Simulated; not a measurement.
SiF4 (I-43m, No. 217, 5 atoms in the cell) was calculated with PBEsol-D3(BJ) (PAW).

Run with plane-wave cutoff 520 eV, 10×10×10 k mesh, Fermi–Dirac smearing 0.01 eV, scalar-relativistic PAW data made under PBE.

Computed at the level's own relaxed cell.

```xyz
5
Lattice="-2.7132 2.7132 2.7132 2.7132 -2.7132 2.7132 2.7132 2.7132 -2.7132" Properties=species:S:1:pos:R:3 pbc="T T T"
Si     0.0000     0.0000     0.0000
F      1.8072     1.8072     1.8072
F      0.9060     0.9060    -0.9060
F      0.9060    -0.9060     0.9060
F     -0.9060     0.9060     0.9060
```

Problem. List the 17 lowest band energies at Γ above −25 eV (eV, relative to the valence band maximum), grouping those that round alike.

Solution. At Γ: -21.35, -20.23 (×3), -4.68, -3.35 (×3), -1.09 (×2), -0.85 (×3), -0.59 (×3), 7.85.

The program is a first-principles code.
